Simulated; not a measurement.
GaN: response to strain

The parent structure is GaN in the zinc blende structure (space group F-43m, No. 216; a = 4.5488 Å). Axes: x, y, z lie along the cube axes.

Strains are applied to the cell and any free atomic positions relax; under biaxial strain the out-of-plane vector relaxes too.

The values are results of DFT with PBE, PAW potentials and a 420 eV plane-wave cutoff, scalar-relativistic without spin-orbit coupling, earlier PAW set, not measurements.

| change | band gap | shortest interatomic distance |
|---|---|---|
| base | 1.54 eV | 1.970 Å |
| biaxial strain −1.06 %, plane normal [001], relaxed out of plane | 1.57 eV | 1.963 Å |
| biaxial strain +0.59 %, plane normal [001], relaxed out of plane | 1.47 eV | 1.973 Å |
| uniaxial strain ε_xx = +0.53 % | 1.50 eV | 1.973 Å |
| uniaxial strain ε_xx = +1.91 % | 1.39 eV | 1.982 Å |
| tensor shear ε_xz = −3.02 % | 1.28 eV | 1.953 Å |

No phonon test of stability was made. This is not the structure that GaN has at room temperature and ambient pressure.
